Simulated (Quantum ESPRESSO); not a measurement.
# Worked example: self-consistent single point of CaGe2Pd2 (I4/mmm, 5 atoms in the cell) in Quantum ESPRESSO

Computed with LDA (PZ), PSlibrary ultrasoft (LDA) pseudopotentials (plane waves; Quantum ESPRESSO).

Input as run:

```fortran
&CONTROL
   calculation = 'scf',
   outdir = './tmp',
   pseudo_dir = './',
   tprnfor = .true.,
   tstress = .true.,
/
&SYSTEM
   ibrav = 0,
   nat = 5,
   ntyp = 3,
   ecutwfc = 50,
   ecutrho = 600,
   occupations = 'smearing',
   smearing = 'gauss',
   degauss = 0.0073499,
/
&ELECTRONS
   conv_thr = 1.0e-11,
   mixing_beta = 0.7,
/
ATOMIC_SPECIES
Ca    40.0780  Ca.pz-spn-rrkjus_psl.1.0.0.UPF
Ge    72.6300  Ge.pz-n-rrkjus_psl.1.0.0.UPF
Pd   106.4200  Pd.pz-n-rrkjus_psl.1.0.0.UPF
ATOMIC_POSITIONS {crystal}
Ca    0.0000000000    0.0000000000    0.0000000000
Ge    0.3762100000    0.3762100000    0.0000000000
Ge    0.6237900000    0.6237900000    0.0000000000
Pd    0.7500000000    0.2500000000    0.5000000000
Pd    0.2500000000    0.7500000000    0.5000000000
K_POINTS {automatic}
5 5 5  0 0 0
CELL_PARAMETERS {angstrom}
  -2.1438070000     2.1438070000     5.0307750000
   2.1438070000    -2.1438070000     5.0307750000
   2.1438070000     2.1438070000    -5.0307750000
```

Output (repeated stretches shortened):

```
     file Ca.pz-spn-rrkjus_psl.1.0.0.UPF: wavefunction(s)  3S renormalized
     file Pd.pz-n-rrkjus_psl.1.0.0.UPF: wavefunction(s)  4D renormalized
     Message from routine setup:
     using ibrav=0 with symmetry is DISCOURAGED, use correct ibrav instead
     G-vector sticks info
     --------------------
     sticks:   dense  smooth     PW     G-vecs:    dense   smooth      PW
     Sum        5211    1719    517               155111    29735    4859

     bravais-lattice index     =            0
     lattice parameter (alat)  =      11.0997  a.u.
     unit-cell volume          =     624.1125 (a.u.)^3
     number of atoms/cell      =            5
     number of atomic types    =            3
     number of electrons       =        38.00
     number of Kohn-Sham states=           23
     kinetic-energy cutoff     =      50.0000  Ry
     charge density cutoff     =     600.0000  Ry
     scf convergence threshold =      1.0E-11
     mixing beta               =       0.7000
     number of iterations used =            8  plain     mixing
     Exchange-correlation= LDA
                           (   1   1   0   0   0   0   0)

     crystal axes: (cart. coord. in units of alat)
               a(1) = (  -0.364983   0.364983   0.856490 )
               a(2) = (   0.364983  -0.364983   0.856490 )
               a(3) = (   0.364983   0.364983  -0.856490 )

     reciprocal axes: (cart. coord. in units 2 pi/alat)
               b(1) = (  0.000000  1.369926  0.583778 )
               b(2) = (  1.369926  0.000000  0.583778 )
               b(3) = (  1.369926  1.369926  0.000000 )

     ./Ca.pz-spn-rrkjus_psl.1.0.0.UPF
     Pseudo is Ultrasoft + core correction, Zval = 10.0
     Using radial grid of 1169 points,  6 beta functions with:
     Q(r) pseudized with 0 coefficients

     ./Ge.pz-n-rrkjus_psl.1.0.0.UPF
     Pseudo is Ultrasoft + core correction, Zval =  4.0
     Using radial grid of 1207 points,  4 beta functions with:
     Q(r) pseudized with 0 coefficients

     ./Pd.pz-n-rrkjus_psl.1.0.0.UPF
     Pseudo is Ultrasoft + core correction, Zval = 10.0
     Using radial grid of 1235 points,  6 beta functions with:
     Q(r) pseudized with 0 coefficients

     atomic species   valence    mass     pseudopotential
     Ca               10.00    40.07800     Ca( 1.00)
     Ge                4.00    72.63000     Ge( 1.00)
     Pd               10.00   106.42000     Pd( 1.00)

     16 Sym. Ops., with inversion, found

   Cartesian axes

     site n.     atom                  positions (alat units)
         1        Ca     tau(   1) = (   0.0000000   0.0000000   0.0000000  )
         2        Ge     tau(   2) = (   0.0000000   0.0000000   0.6444399  )
         3        Ge     tau(   3) = (   0.0000000   0.0000000   1.0685393  )
         4        Pd     tau(   4) = (  -0.0000000   0.3649832   0.4282448  )
         5        Pd     tau(   5) = (   0.3649832  -0.0000000   0.4282448  )

     number of k points=    18  Gaussian smearing, width (Ry)=  0.0073
                       cart. coord. in units 2pi/alat
        k(    1) = (   0.0000000   0.0000000   0.0000000), wk =   0.0160000
        k(    2) = (   0.2739852   0.2739852   0.0000000), wk =   0.0640000
        k(    3) = (   0.5479704   0.5479704   0.0000000), wk =   0.0640000
   [... 15 lines left out ...]

     Dense  grid:   155111 G-vectors     FFT dimensions: (  90,  90,  90)

     Smooth grid:    29735 G-vectors     FFT dimensions: (  50,  50,  50)

     Initial potential from superposition of free atoms

     starting charge      37.9938, renormalised to      38.0000

     Self-consistent Calculation

     iteration #  1     ecut=    50.00 Ry     beta= 0.70
     Davidson diagonalization with overlap
     ethr =  1.00E-02,  avg # of iterations =  4.7

     Threshold (ethr) on eigenvalues was too large:
     Diagonalizing with lowered threshold

     Davidson diagonalization with overlap
     ethr =  4.25E-04,  avg # of iterations =  7.5

     total energy              =    -234.29978351 Ry
     estimated scf accuracy    <       0.25132538 Ry

     iteration #  2     ecut=    50.00 Ry     beta= 0.70
     Davidson diagonalization with overlap
     ethr =  6.61E-04,  avg # of iterations =  3.8

     total energy              =    -234.29537578 Ry
     estimated scf accuracy    <       0.92674464 Ry

     iteration #  3     ecut=    50.00 Ry     beta= 0.70
     Davidson diagonalization with overlap
     ethr =  6.61E-04,  avg # of iterations =  2.4

     total energy              =    -234.43441539 Ry
     estimated scf accuracy    <       0.00404755 Ry

   [... 8 blocks of this kind left out ...]

     iteration # 12     ecut=    50.00 Ry     beta= 0.70
     Davidson diagonalization with overlap
     ethr =  4.20E-12,  avg # of iterations =  6.4

     total energy              =    -234.44073697 Ry
     estimated scf accuracy    <          1.1E-10 Ry

     iteration # 13     ecut=    50.00 Ry     beta= 0.70
     Davidson diagonalization with overlap
     ethr =  2.79E-13,  avg # of iterations =  5.1

     End of self-consistent calculation

          k = 0.0000 0.0000 0.0000 (  3749 PWs)   bands (ev):

   -30.4619 -11.7324 -11.7324 -11.7077  -1.0430   1.8065   4.2930   5.3395
     5.3395   5.5110   6.7941   6.9361   6.9361   7.3759   7.7116   8.0330
     8.5758   9.3500   9.3500  11.0531  11.8794  11.8794  13.1015

          k = 0.2740 0.2740 0.0000 (  3725 PWs)   bands (ev):

   -30.4608 -11.7466 -11.7432 -11.7053  -0.6103   1.9081   4.5632   5.1202
     5.6696   5.9081   6.1037   6.4500   7.1794   7.3344   7.3838   7.7643
     7.9214   8.9555   9.5879   9.7726  10.5801  13.6430  13.6614

   [... 16 blocks of this kind left out ...]

     the Fermi energy is    10.0900 ev

!    total energy              =    -234.44073697 Ry
     estimated scf accuracy    <          2.0E-12 Ry
     smearing contrib. (-TS)   =      -0.00048674 Ry
     internal energy E=F+TS    =    -234.44025022 Ry

     The total energy is F=E-TS. E is the sum of the following terms:
     one-electron contribution =     -33.90040797 Ry
     hartree contribution      =      44.34884933 Ry
     xc contribution           =     -68.22069349 Ry
     ewald contribution        =    -176.66799810 Ry

     convergence has been achieved in  13 iterations

     Forces acting on atoms (cartesian axes, Ry/au):

     atom    1 type  1   force =     0.00000000    0.00000000    0.00000000
     atom    2 type  2   force =     0.00000000   -0.00000000   -0.00422523
     atom    3 type  2   force =     0.00000000    0.00000000    0.00422523
     atom    4 type  3   force =     0.00000000    0.00000000    0.00000000
     atom    5 type  3   force =    -0.00000000   -0.00000000    0.00000000

     Total force =     0.005975     Total SCF correction =     0.000001

          total   stress  (Ry/bohr**3)                   (kbar)     P=      -32.41
  -0.00024654  -0.00000000  -0.00000000          -36.27       -0.00       -0.00
  -0.00000000  -0.00024654  -0.00000000           -0.00      -36.27       -0.00
  -0.00000000  -0.00000000  -0.00016795           -0.00       -0.00      -24.71

   JOB DONE.
```

The run converged in 13 iterations.

The starting cell comes from a database of computed structures (which also holds hypothetical and non-ambient phases and stackings), without a prior relaxation at this level. Its lattice was rescaled by up to half a per cent. Spin polarisation is off. With a pressure of about -3 GPa the cell is away from its equilibrium volume at this level.

Cost on one core of a shared machine: roughly 2 min.
